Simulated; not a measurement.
A structure of bcc Nb (1 1 0) on cubic CsPbBr3 (1 1 0) (film strained to the substrate, started from cuts of the bulks and a machine-learned relaxation; slabs Cs4Pb4Br10 and Nb24, which can lie off the formulas) off equilibrium:

```
CELL_PARAMETERS angstrom
      8.48528     0.00000    -0.15793
      0.00000     6.00000    -0.00388
      3.78576     1.98457    25.83826
ATOMIC_POSITIONS crystal
  Cs 0.55778 0.99711 0.09852
  Pb 0.22116 0.61405 0.01682
  Br 0.91405 0.14676 0.01936
  Cs 0.01734 0.88016 0.23665
  Pb 0.54661 0.44329 0.22142
  Br 0.33486 0.48703 0.12790
  Br 0.82212 0.54663 0.14046
  Br 0.53521 0.93962 0.23781
  Cs 0.48107 0.82439 0.38247
  Pb 0.98464 0.38754 0.39296
  Br 0.73660 0.41451 0.31459
  Br 0.23842 0.42286 0.29851
  Br 0.94617 0.89287 0.38114
  Cs 0.93528 0.87514 0.51978
  Pb 0.54667 0.42125 0.60257
  Br 0.20347 0.42563 0.47370
  Br 0.71394 0.37806 0.48855
  Br 0.24871 0.95041 0.59785
  Nb 0.66517 0.07972 0.68298
  Nb 0.31326 0.20384 0.68223
  Nb 0.68113 0.59362 0.68709
  Nb 0.33699 0.71770 0.68027
  Nb 0.00308 0.90349 0.68274
  Nb 0.99660 0.40514 0.68480
  Nb 0.46253 0.37053 0.76312
  Nb 0.13589 0.53998 0.76591
  Nb 0.46349 0.87284 0.76547
  Nb 0.13051 0.03573 0.76745
  Nb 0.80015 0.21199 0.76426
  Nb 0.80557 0.71705 0.76821
  Nb 0.26359 0.67603 0.85514
  Nb 0.93397 0.84507 0.85511
  Nb 0.26608 0.18010 0.85371
  Nb 0.93077 0.34263 0.85146
  Nb 0.59557 0.51381 0.85083
  Nb 0.60235 0.02096 0.84993
  Nb 0.07209 0.96614 0.93876
  Nb 0.73426 0.15279 0.93481
  Nb 0.04884 0.45564 0.93626
  Nb 0.72880 0.64918 0.93271
  Nb 0.41774 0.84354 0.93179
  Nb 0.40143 0.33132 0.93543
```

Computed with PBE (plane waves to 420 eV, PAW). Scalar-relativistic, without spin–orbit coupling; the runs are not spin-polarised. Its k-point mesh 3×5×1, Fermi–Dirac width 0.05 eV.

Problem. What forces act on the atoms (eV/Å, in the order given), and what is the pressure?

Solution. 
```csv
atom,Fx,Fy,Fz
Cs1,-0.063,-0.048,-0.045
Pb2,-0.080,0.175,0.347
Br3,-0.195,0.268,-0.358
Cs4,-0.032,0.004,-0.042
Pb5,0.062,0.172,-0.161
Br6,0.110,-0.009,0.371
Br7,-0.116,-0.098,0.226
Br8,-0.012,-0.043,-0.037
Cs9,0.006,-0.003,0.019
Pb10,-0.003,0.179,0.158
Br11,-0.085,-0.018,-0.122
Br12,-0.095,-0.007,0.175
Br13,0.066,-0.057,0.035
Cs14,-0.079,-0.048,0.049
Pb15,0.027,0.150,-0.256
Br16,-0.117,-0.087,-0.253
Br17,0.060,-0.003,-0.311
Br18,-0.208,0.274,0.402
Nb19,0.224,-0.503,0.394
Nb20,-0.053,0.683,-0.155
Nb21,-0.074,-0.133,-0.019
Nb22,0.237,-0.279,0.418
Nb23,-0.323,-0.097,-0.060
Nb24,0.082,0.006,0.260
Nb25,0.259,0.097,0.499
Nb26,-0.170,-0.090,-0.140
Nb27,0.043,0.069,-0.119
Nb28,0.270,0.029,-0.390
Nb29,0.211,-0.010,0.055
Nb30,-0.267,-0.142,-0.362
Nb31,0.157,-0.030,-0.594
Nb32,-0.098,-0.128,-0.053
Nb33,-0.115,-0.063,-0.005
Nb34,0.158,0.012,0.429
Nb35,0.161,0.044,0.287
Nb36,-0.279,-0.147,0.291
Nb37,0.247,-0.217,-0.413
Nb38,-0.266,0.127,0.160
Nb39,0.106,0.681,0.103
Nb40,-0.056,-0.061,-0.229
Nb41,0.010,-0.227,-0.072
Nb42,0.294,-0.426,-0.481
```

Pressure: -2.30 GPa.
